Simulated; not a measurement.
We look at the energy change on adding Cs to slab B from Cs (bcc). Reaction: cell B + Cs (bcc) → cell A. The sign is products less reactants.

Cell A: a slab of Al (fcc, Fm-3m) cut along (111), 13 atoms, hexagonal cell of 4.95 Å (21.2 Å²), symmetry P31m within 0.02 Å, 10.4 Å thick under 16 Å of vacuum, in-plane vectors held at the crystal's; planes from bottom to top: Al3 × 4 | Cs, its two faces unlike (dipole correction applied); added, foreign or displaced atoms, above the top plane: Cs bound to 3 Al at 3.75 Å; against B it holds Cs more, on a cell with three atoms a plane; spin state with PBE: run without spin, k-point mesh 11×11×1.
```
Al12Cs
1.0
    4.94866     0.00000     0.00000
    2.47433     4.28567     0.00000
    0.00000     0.00000    26.35303
Al Cs
12 1
Direct
  0.99999   0.00000   0.30287
  0.33333   0.00000   0.39191
  0.00042   0.33292   0.48065
  0.99681   0.00000   0.56957
  0.33333   0.33334   0.30287
  0.66667   0.33333   0.39230
  0.33333   0.66708   0.48065
  0.33333   0.33653   0.56957
  0.66667   0.66666   0.30287
  0.00000   0.66667   0.39230
  0.66625   0.00000   0.48065
  0.66986   0.66347   0.56957
  0.33333   0.00000   0.69688
```

Cell B: a slab of Al (fcc, Fm-3m) cut along (111), 12 atoms, hexagonal cell of 4.95 Å (21.2 Å²), symmetry P-3m1 within 0.02 Å, 7.0 Å thick under 16 Å of vacuum, in-plane vectors held at the crystal's; planes from bottom to top: Al3 × 4; all atoms within 0.5 Å of the crystal's sites, so no reconstruction; spin state with PBE: run without spin, k-point mesh 11×11×1.
```
CELL_PARAMETERS angstrom
      4.94866     0.00000     0.00000
      2.47433     4.28567     0.00000
      0.00000     0.00000    22.99847
ATOMIC_POSITIONS crystal
  Al 0.00000 0.00000 0.34690
  Al 0.33333 0.00000 0.44934
  Al 0.00000 0.33333 0.55066
  Al 0.00000 0.00000 0.65310
  Al 0.33333 0.33333 0.34690
  Al 0.66667 0.33333 0.44934
  Al 0.33333 0.66667 0.55066
  Al 0.33333 0.33333 0.65310
  Al 0.66667 0.66667 0.34690
  Al 0.00000 0.66667 0.44934
  Al 0.66667 0.00000 0.55066
  Al 0.66667 0.66667 0.65310
```

Reference: Cs (bcc, Im-3m), 1 atom in the cell, k-point mesh 14×14×14 on the run's own vectors. Conventional cell: a = 6.1532 Å, b = 6.1532 Å, c = 6.1532 Å, α = 90.00°, β = 90.00°, γ = 90.00°.

Computed with an electronic-structure code (plane waves, PAW), its PAW set soft_1, cutoff 500 eV. The structures are at rest with PBE, within the held lattices; other levels are single points on them. Neutral cells; Fermi-Dirac smearing of at most 0.10 eV in the solids, energies taken to zero width. The lattices are those relaxed with PBE, so at other levels the solids can be strained. A dispersion term (D3(BJ), or D4 for r2SCAN) was computed beside these levels and is taken off wherever the name lacks it. Space groups of crystals are read within 0.01 Å. Nuclei at rest; no vibrational terms. Cells are local rest points, mostly with their start's symmetry. The runs are scalar-relativistic, without spin-orbit coupling. Values are for these cell sizes. Cell A has symmetry P31m within 0.02 Å and got no random move, so less symmetric positions, which may lie lower, weren't tried.

Problem. What value does r2SCAN give?

Solution. -0.61 eV, for cell B + Cs (bcc) → cell A.

The program is a code for electronic structure.
